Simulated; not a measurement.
A periodic model of amorphous Zr₂₄O₄₈:

```
CELL_PARAMETERS angstrom
      9.58800     0.00000     0.00000
      0.00000     9.58800     0.00000
      0.00000     0.00000     9.58800
ATOMIC_POSITIONS crystal
  Zr 0.97933 0.03277 0.18374
  Zr 0.56900 0.79383 0.56588
  Zr 0.00039 0.36402 0.08304
  Zr 0.83881 0.57020 0.67149
  Zr 0.72134 0.45253 0.29639
  Zr 0.39537 0.56079 0.17608
  Zr 0.76091 0.87413 0.84882
  Zr 0.31746 0.12815 0.54464
  Zr 0.45302 0.46452 0.55965
  Zr 0.71142 0.24394 0.69184
  Zr 0.65061 0.49148 0.94450
  Zr 0.68568 0.79394 0.21417
  Zr 0.29939 0.14601 0.15126
  Zr 0.94765 0.95772 0.57031
  Zr 0.63304 0.08864 0.39149
  Zr 0.10296 0.11868 0.81596
  Zr 0.29545 0.82369 0.35398
  Zr 0.08235 0.76345 0.99784
  Zr 0.17403 0.65942 0.66580
  Zr 0.41044 0.86454 0.93599
  Zr 0.66040 0.13333 0.06129
  Zr 0.03040 0.63110 0.32639
  Zr 0.35393 0.36167 0.88295
  Zr 0.00847 0.29798 0.47499
  O  0.53854 0.38548 0.74683
  O  0.52136 0.23189 0.53276
  O  0.06832 0.57601 0.09623
  O  0.81566 0.65509 0.31671
  O  0.22070 0.29943 0.47400
  O  0.42984 0.55604 0.95392
  O  0.50291 0.46085 0.34897
  O  0.72235 0.66043 0.84775
  O  0.28658 0.48332 0.70616
  O  0.24225 0.60692 0.32368
  O  0.24384 0.02740 0.32128
  O  0.96485 0.21237 0.67102
  O  0.44213 0.95975 0.48618
  O  0.60985 0.88935 0.02626
  O  0.54197 0.86100 0.76165
  O  0.55366 0.30132 0.99540
  O  0.68874 0.87824 0.41001
  O  0.49614 0.09778 0.22228
  O  0.13411 0.30662 0.91878
  O  0.23555 0.79255 0.82984
  O  0.87967 0.83162 0.02728
  O  0.09191 0.78668 0.49508
  O  0.38550 0.06436 0.97399
  O  0.12420 0.00539 0.01647
  O  0.61285 0.59099 0.14123
  O  0.95999 0.42163 0.30186
  O  0.80399 0.79403 0.63514
  O  0.95125 0.96054 0.78654
  O  0.30608 0.77066 0.10371
  O  0.48662 0.75519 0.29730
  O  0.09550 0.21553 0.20123
  O  0.88381 0.17395 0.04327
  O  0.06133 0.82402 0.22730
  O  0.32005 0.36041 0.11394
  O  0.69746 0.09519 0.85103
  O  0.80122 0.43574 0.08830
  O  0.30592 0.19213 0.74704
  O  0.00941 0.64931 0.80284
  O  0.74704 0.06944 0.57766
  O  0.70891 0.24831 0.27076
  O  0.15409 0.01774 0.62402
  O  0.02323 0.53212 0.54803
  O  0.76537 0.00088 0.21399
  O  0.62677 0.58821 0.57663
  O  0.80455 0.40695 0.80445
  O  0.36968 0.69400 0.55201
  O  0.96202 0.09342 0.40268
  O  0.79316 0.38042 0.52197
```

Methods: PBE, scalar-relativistic without spin-orbit coupling; r2SCAN, scalar-relativistic without spin-orbit coupling; HSE06, scalar-relativistic without spin-orbit coupling. Neutral PBE cell, which sets geometry, pressure and energy: sampling: a 2×2×2 Γ-centred mesh; Fermi-Dirac width 0.02 eV; no spin polarisation. Exact exchange is cut at the faces of this 10 Å cell, which leaves hybrid gaps a finite-size error.

Preparation: random packing, a CHGNet melt and quench, and a DFT relaxation. O atoms were pushed apart during the dynamics, to hinder bonds among them. The hot cell started wider than the set density and was brought back towards it in steps. It is the lowest in DFT energy of 2 quenches. It is a model cell: composition and starting density were chosen by hand, and all elements were melted together. No dispersion term was used. The quench was far faster than any real one, so the model tends to hold more defects than a real film. Values belong to this one cell and scatter from quench to quench. The volume was free in the relaxation, at fixed shape.

Give the pressure, the energy against reference phases and the spacing of the highest filled and lowest empty levels.


* **Pressure on a 2×2×2 Γ-centred mesh**: 0.05 GPa
* **Largest force and stress component on that mesh (the relaxation ran on the zone centre alone)**: 0.09 eV/Å and 0.7 GPa
* **Energy relative to monoclinic ZrO2 (lowest mix at this level among the phases computed, not always the ambient ones)**: 0.157 eV/atom
* **Gap on a 2×2×2 Γ-centred mesh (PBE)**: 3.57 eV
* **Gap at the zone centre (PBE)**: 3.72 eV
* **Gap at the zone centre (r2SCAN)**: 4.19 eV
* **Gap at the zone centre (HSE06)**: 5.27 eV
* **Distance between the nearest levels spread over more than a fifth of the atoms or a third of the atoms of their main element (six at least) (PBE, zone centre)**: 3.72 eV

At PBE and the zone centre, how localised are the states just below and above the Fermi level (participation number: the atoms over which a state spreads)?

The highest filled state is spread over 17.3 atoms' worth, largest on O60, with weights by element (charge in smoothed Voronoi cells) O 0.95, Zr 0.05. The lowest empty state is spread over 27.7 atoms' worth, largest on Zr23, with weights by element (charge in smoothed Voronoi cells) Zr 0.65, O 0.35.

Bonds are counted up to Zr-Zr 3.41 Å, Zr-O 2.70 Å, O-O 1.58 Å. Two cations that share two anions don't count as bonded, nor two that share one unless they lie closer than Zr-Zr 3.32 Å.
